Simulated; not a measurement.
TiO2: response to strain

Take TiO$_{2}$ in the rutile structure (space group P4_2/mnm, No. 136; a = 4.591 Å, c = 2.939 Å) as the base. Axes: x, y, z lie along a, b, c of the conventional cell.

Strains are applied to the cell and any free atomic positions relax.

Calculations: unnamed code, PBEsol, PAW, cutoff 420 eV, without spin-orbit coupling.

```tsv
case	electron mass	volume per atom
base	0.54 mₑ along c, 1.1 mₑ across (at Γ)	10.33 Å³
uniaxial strain ε_zz = +0.60 %	___	10.39 Å³
uniaxial strain ε_zz = +1.20 %	0.56 mₑ along z, 1.1 mₑ across (at Γ)	10.45 Å³
uniaxial strain ε_zz = +1.80 %	0.57 mₑ along z, 1.1 mₑ across (at Γ)	10.51 Å³
uniaxial strain ε_zz = +2.40 %	0.58 mₑ along z, 1.2 mₑ across (at Γ)	10.57 Å³
uniaxial strain ε_zz = +3.00 %	0.58 mₑ along z, 1.2 mₑ across (at Γ)	10.64 Å³
```

### Question
Fill in the withheld entries from the trend.

### Answer

- uniaxial strain ε_zz = +0.60 %, electron mass: 0.55 mₑ along z, 1.1 mₑ across (at Γ)

The levels and masses belong to the bands next to the band gap. Masses are band curvatures over ±0.01 Å⁻¹ around the edge. No phonon test of stability was made. All final runs are without spin polarisation.
